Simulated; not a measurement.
Given:

```
CELL_PARAMETERS angstrom
      4.19618     0.00000     0.00000
     -2.09809     3.63400     0.00000
      0.00000     0.00000     6.82953
ATOMIC_POSITIONS crystal
  Cd 0.33333 0.66667 0.99923
  Cd 0.66667 0.33333 0.49923
  S  0.33333 0.66667 0.37557
  S  0.66667 0.33333 0.87557
```

No spin polarisation.

Electron doping at 2.0×10^21 cm⁻³ (0.208 per cell), with a uniform compensating background at fixed cell and a 300 K Fermi–Dirac width.

Method: PBE, no spin-orbit coupling. k-mesh 16×16×9 (Γ-centred); smearing 0.0259 eV (Fermi–Dirac).

**Question.** Predict the gap character, Fermi level from band edge and gap between the host's bands.

**Answer.** 
- Gap character: direct at Γ
- Fermi level relative to the doped band's edge (positive inside the band; to 0.05 eV): +1.65 eV
- Gap between the host's bands: 1.05 eV

Charged cell with a jellium background: band edges are those of the host's band count, and energies are not comparable with the neutral cell. No symmetry-breaking start was tried, so stability is untested.
